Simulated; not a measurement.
Take ZnSe in the zinc blende structure (space group F-43m, No. 216; a = 5.733 Å) as the base. Axes: x, y, z lie along the cube axes.

Now apply this change: strain tensor (xx, yy, zz, yz, xz, xy) = (−1.74, −0.59, +0.32, −0.63, +0.47, −0.54) %; the atoms relax in the strained cell.

All numbers come from PBE (PAW; 420 eV plane waves; scalar-relativistic without spin-orbit coupling).

**Question.** Give the band edges at the high-symmetry points of the new zone, measured from its valence-band maximum.

**Answer.** 
```tsv
point	valence edge (eV)	conduction edge (eV)
Γ	0.00	1.17
X	-0.80	2.58
Y	-0.89	2.43
Z	-0.84	2.41
R	-0.87	2.41
T	-2.13	2.96
U	-2.08	2.99
V	-2.18	2.90
```

The gap is 1.17 eV, direct at Γ.

Stability against distortions was not tested. k-point labels follow each cell's own Brillouin zone.
